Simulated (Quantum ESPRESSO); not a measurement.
Worked example: self-consistent single point of TcNi (P-6m2, 2 atoms in the cell) in Quantum ESPRESSO

Method of the run: LDA (PZ), PSlibrary PAW (LDA) pseudopotentials (plane waves; Quantum ESPRESSO).

This input was run:

```fortran
&control
  calculation = 'scf',
  prefix = 'TcNi',
  outdir = './tmp/',
  pseudo_dir = './',
  tprnfor = .true.,
  tstress = .true.,
/
&system
  ibrav = 4,
  celldm(1) = 4.99808036,
  celldm(3) = 1.5827683944,
  nat = 2,
  ntyp = 2,
  ecutwfc = 65,
  ecutrho = 390,
  occupations = 'smearing',
  smearing = 'fermi-dirac',
  degauss = 0.0073499,
/
&electrons
  conv_thr = 1e-10,
/
ATOMIC_SPECIES
Ni    58.6934  Ni.pz-n-kjpaw_psl.1.0.0.UPF
Tc    97.9072  Tc.pz-spn-kjpaw_psl.1.0.0.UPF
ATOMIC_POSITIONS bohr
Ni    0.00000000    0.00000000    3.95540181
Tc    2.49904018    1.44282152    0.00000000
K_POINTS automatic
19 19 11  0 0 0
```

Output, abridged:

```
     file Ni.pz-n-kjpaw_psl.1.0.0.UPF: wavefunction(s)  4S 3D renormalized
     file Tc.pz-spn-kjpaw_psl.1.0.0.UPF: wavefunction(s)  4S 4P renormalized
     G-vector sticks info
     --------------------
     sticks:   dense  smooth     PW     G-vecs:    dense   smooth      PW
     Sum         673     439    139                22273    12059    2045

     bravais-lattice index     =            4
     lattice parameter (alat)  =       4.9981  a.u.
     unit-cell volume          =     171.1424 (a.u.)^3
     number of atoms/cell      =            2
     number of atomic types    =            2
     number of electrons       =        25.00
     number of Kohn-Sham states=           17
     kinetic-energy cutoff     =      65.0000  Ry
     charge density cutoff     =     390.0000  Ry
     scf convergence threshold =      1.0E-10
     mixing beta               =       0.7000
     number of iterations used =            8  plain     mixing
     Exchange-correlation= SLA  PZ   NOGX NOGC
                           (   1   1   0   0   0   0   0)

     crystal axes: (cart. coord. in units of alat)
               a(1) = (   1.000000   0.000000   0.000000 )
               a(2) = (  -0.500000   0.866025   0.000000 )
               a(3) = (   0.000000   0.000000   1.582768 )

     reciprocal axes: (cart. coord. in units 2 pi/alat)
               b(1) = (  1.000000  0.577350 -0.000000 )
               b(2) = (  0.000000  1.154701  0.000000 )
               b(3) = (  0.000000 -0.000000  0.631804 )

     ./Ni.pz-n-kjpaw_psl.1.0.0.UPF
     Pseudo is Projector augmented-wave + core cor, Zval = 10.0
     Shape of augmentation charge: PSQ
     Using radial grid of 1195 points,  6 beta functions with:
     Q(r) pseudized with 0 coefficients

     ./Tc.pz-spn-kjpaw_psl.1.0.0.UPF
     Pseudo is Projector augmented-wave + core cor, Zval = 15.0
     Shape of augmentation charge: PSQ
     Using radial grid of 1231 points,  6 beta functions with:
     Q(r) pseudized with 0 coefficients

     atomic species   valence    mass     pseudopotential
     Ni               10.00    58.69340     Ni( 1.00)
     Tc               15.00    97.90720     Tc( 1.00)

     12 Sym. Ops. (no inversion) found

   Cartesian axes

     site n.     atom                  positions (alat units)
         1        Ni     tau(   1) = (   0.0000000   0.0000000   0.7913842  )
         2        Tc     tau(   2) = (   0.5000000   0.2886751   0.0000000  )

     number of k points=   240  Fermi-Dirac smearing, width (Ry)=  0.0073

     Number of k-points >= 100: set verbosity='high' to print them.

     Dense  grid:    22273 G-vectors     FFT dimensions: (  32,  32,  50)

     Smooth grid:    12059 G-vectors     FFT dimensions: (  25,  25,  45)

     Initial potential from superposition of free atoms

     starting charge      24.9993, renormalised to      25.0000

     Self-consistent Calculation

     iteration #  1     ecut=    65.00 Ry     beta= 0.70
     Davidson diagonalization with overlap
     ethr =  1.00E-02,  avg # of iterations =  2.6

     Threshold (ethr) on eigenvalues was too large:
     Diagonalizing with lowered threshold

     Davidson diagonalization with overlap
     ethr =  5.59E-04,  avg # of iterations =  1.7

     total energy              =    -568.31573714 Ry
     estimated scf accuracy    <       0.14333957 Ry

     iteration #  2     ecut=    65.00 Ry     beta= 0.70
     Davidson diagonalization with overlap
     ethr =  5.73E-04,  avg # of iterations =  2.8

     total energy              =    -567.62984899 Ry
     estimated scf accuracy    <      15.76893788 Ry

     iteration #  3     ecut=    65.00 Ry     beta= 0.70
     Davidson diagonalization with overlap
     ethr =  5.73E-04,  avg # of iterations =  2.3

     total energy              =    -568.41425731 Ry
     estimated scf accuracy    <       0.02378639 Ry

   [... 5 blocks of this kind left out ...]

     iteration #  9     ecut=    65.00 Ry     beta= 0.70
     Davidson diagonalization with overlap
     ethr =  2.23E-11,  avg # of iterations =  2.1

     total energy              =    -568.41655833 Ry
     estimated scf accuracy    <          1.0E-10 Ry

     iteration # 10     ecut=    65.00 Ry     beta= 0.70
     Davidson diagonalization with overlap
     ethr =  4.10E-13,  avg # of iterations =  4.1

     End of self-consistent calculation

     Number of k-points >= 100: set verbosity='high' to print the bands.

     the Fermi energy is    18.4288 ev

!    total energy              =    -568.41655833 Ry
     estimated scf accuracy    <          1.3E-11 Ry
     smearing contrib. (-TS)   =      -0.00553633 Ry
     internal energy E=F+TS    =    -568.41102200 Ry

     The total energy is F=E-TS. E is the sum of the following terms:
     one-electron contribution =     -34.73211846 Ry
     hartree contribution      =      44.13779017 Ry
     xc contribution           =     -61.56805423 Ry
     ewald contribution        =    -208.09582282 Ry
     one-center paw contrib.   =    -308.15281665 Ry

     convergence has been achieved in  10 iterations

     Forces acting on atoms (cartesian axes, Ry/au):

     atom    1 type  1   force =     0.00000000   -0.00000000    0.00000000
     atom    2 type  2   force =     0.00000000    0.00000000    0.00000000

     Total force =     0.000000     Total SCF correction =     0.000000

          total   stress  (Ry/bohr**3)                   (kbar)     P=     -136.44
  -0.00095370   0.00000000   0.00000000         -140.29        0.00        0.00
   0.00000000  -0.00095370   0.00000000            0.00     -140.29        0.00
   0.00000000   0.00000000  -0.00087507            0.00        0.00     -128.73

   JOB DONE.
```

The run converged in 10 iterations.

The starting cell comes from a database of computed structures (which also holds hypothetical and non-ambient phases and stackings), without a prior relaxation at this level. Its lattice was rescaled by a random factor within 2.5 % of one. Spin polarisation is off. With a pressure of about -14 GPa the cell is away from its equilibrium volume at this level.

Cost on one core of a shared machine: roughly 2 min.
